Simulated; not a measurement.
Consider the following.

```xyz
2
Lattice="0.0000 2.1319 2.0117 2.1319 0.0000 2.0117 2.1319 2.1319 0.0000" Properties=species:S:1:pos:R:3 pbc="T T T"
Mg     0.0000     0.0000     0.0000
O      2.1319     2.1319     2.0117
```

All values below come from PBE, rigid bands (plane waves, PAW, scalar-relativistic). Condition of this run: uniaxial stress along [001] of 15 GPa (compression positive) (the target of the relaxation). Geometry: cell and atoms relaxed with PBEsol, then loaded as said.

What conductivity effective mass do dilute electrons have at 300 K?

0.35 (x), 0.35 (y), 0.40 (z) mₑ.

What conductivity effective mass do dilute holes have at 300 K?

2.00 mₑ.

And the band gap?

4.89 eV at this level; semilocal functionals usually fall short of the measured gap.

Rigid bands, one relaxation time for all states, no polarons. Spin-orbit coupling is left out. Geometry: cell and atoms relaxed with PBEsol.
